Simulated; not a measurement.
**A computed series for Co: response to strain**

The reference is Co in the hcp (Mg type) structure (space group P6_3/mmc, No. 194; ferromagnetic; relaxed with 0.1 eV smearing).

```xyz
2
Lattice="2.4935 0.0000 0.0000 -1.2468 2.1595 0.0000 0.0000 0.0000 4.0368" Properties=species:S:1:pos:R:3 pbc="T T T"
Co     0.0000     1.4397     3.0276
Co     1.2468     0.7198     1.0092
```

Cartesian axes are those of the cell as printed.

Strains are applied to the cell and any free atomic positions relax; under biaxial strain the out-of-plane vector relaxes too; under stress the whole cell relaxes.

The values are results of Kohn–Sham DFT with the PBE functional, run with PAW and 420 eV plane waves, without spin-orbit coupling, not measurements.

Notes on the quantities. pressure: mean of the normal stresses, compression positive.

```csv
change,largest site moment,volume per atom,pressure,space group
base,1.69 μB,10.87 Å³,0.0 GPa,P6_3/mmc (No. 194)
"biaxial strain +0.65 %, plane normal [001], relaxed out of plane",1.69 μB,10.97 Å³,-1.9 GPa,P6_3/mmc (No. 194)
"biaxial strain +1.20 %, plane normal [001], relaxed out of plane",1.70 μB,11.06 Å³,-3.4 GPa,P6_3/mmc (No. 194)
"biaxial strain +2.45 %, plane normal [001], relaxed out of plane",1.71 μB,11.25 Å³,-6.5 GPa,P6_3/mmc (No. 194)
"biaxial strain +4.15 %, plane normal [001], relaxed out of plane",1.72 μB,11.51 Å³,-9.8 GPa,P6_3/mmc (No. 194)
isotropic strain +2.01 %,1.74 μB,11.54 Å³,-11.0 GPa,P6_3/mmc (No. 194)
uniaxial strain ε_xx = −0.16 %,1.69 μB,10.85 Å³,0.4 GPa,Cmcm (No. 63)
uniaxial strain ε_yy = −1.06 %,1.68 μB,10.75 Å³,2.4 GPa,Cmcm (No. 63)
uniaxial strain ε_zz = −1.28 %,1.67 μB,10.73 Å³,2.8 GPa,P6_3/mmc (No. 194)
"uniaxial stress, 5 GPa tension along x",1.69 μB,10.96 Å³,–,Cmcm (No. 63)
```

Other magnetic orders, which the real material may have, were not ruled out. Beyond what the load breaks, stability against distortions was not tested.
